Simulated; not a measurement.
Consider BeSe in the zinc blende structure (space group F-43m, No. 216; a = 5.162 Å). Axes: x, y, z lie along the cube axes.

The values are results of plane-wave PAW DFT at the r2SCAN level (unnamed code 500 eV), no spin-orbit coupling, not measurements.

Base values:

- Band gap: 3.12 eV
- Valence-band top at Γ: 0.00, 0.00, 0.00 eV

Perturbation: compressive biaxial strain of 3.08 % in the plane normal to [001], as in epitaxy on a mismatched substrate; the out-of-plane cell vector and the atoms relax.

Question: Estimate the effect on the band gap.

Answer: The band gap drops by 0.329 eV (3.12 eV → 2.80 eV).

Question: Estimate the effect on the valence-band top at Γ.

Answer: The valence-band top at Γ (three highest levels, from the VBM) becomes 0.00, 0.00, -0.35 eV (base: 0.00, 0.00, 0.00 eV).

Whether these cells are dynamically stable was not tested.
